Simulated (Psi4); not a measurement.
Psi4 1.11, BP86/def2-tzvp: Zr(S)(OH)(Me) ([CH3][Zr]([OH])=[S]), 8 atoms. The geometry is a generated start, not checked to be a minimum at this level.

```yaml
task: energy
method: bp86
basis: def2-tzvp
memory: 3 GB
maxiter: 100
keys_of_the_molecule_block: symmetry c1
scf_type: df (default)
e_convergence: 1e-06 (default)
d_convergence: 1e-06 (default)
dft_radial_points: 75 (default)
dft_spherical_points: 302 (default)
effective_core_potentials: those of the basis set, past Kr
basis_functions: 163
grid_points: 174132
```

```xyz
8

Zr     0.2570    -1.0657    -0.2653
S      2.4785    -0.4191    -0.1171
O     -0.0884    -1.5306     1.5305
H      0.6370    -1.5912     2.1739
C     -0.7091     0.8786    -0.7822
H     -1.5312     1.1007    -0.0784
H     -1.1083     0.9667    -1.8080
H      0.0645     1.6605    -0.6534
```

Charge 0 and multiplicity 1 are set for this test and not shown to be the ground state.

With the defaults (diis = true, scf_initial_accelerator = adiis, damping_percentage = 0, diis_max_vecs = 10, soscf = false, soscf_start_convergence = 0.01, guess = auto, which took SAD) it converges in 13 SCF iterations. One run each on 2 threads, with these changes:
- diis_max_vecs = 3
- soscf = true
- diis = false, scf_initial_accelerator = none, damping_percentage = 60
- soscf = true, soscf_start_convergence = 0.001
- damping_percentage = 20
- guess = modhuckel
- scf_initial_accelerator = none
- diis_max_vecs = 6
- guess = core

Question: Which of these changes keep the SCF from converging, or lead it to another solution?

Answer: No convergence: diis = false, scf_initial_accelerator = none, damping_percentage = 60 (the run ends without SCF convergence in 100 iterations). The rest reach the solution of the defaults.

```csv
setting,SCF iterations,JK calls,end
soscf = true,10,31,same solution
"soscf = true, soscf_start_convergence = 0.001",11,27,same solution
guess = modhuckel,12,46,same solution
the defaults,13,14,same solution
scf_initial_accelerator = none,13,14,same solution
diis_max_vecs = 6,15,16,same solution
guess = core,18,18,same solution
damping_percentage = 20,21,22,same solution
diis_max_vecs = 3,72,73,same solution
"diis = false, scf_initial_accelerator = none, damping_percentage = 60",100,101,no convergence
```

An SOSCF iteration holds several JK calls; a Hückel guess adds calls on atoms. 2 further runs of the study ended by our limits or in an error and are left out.
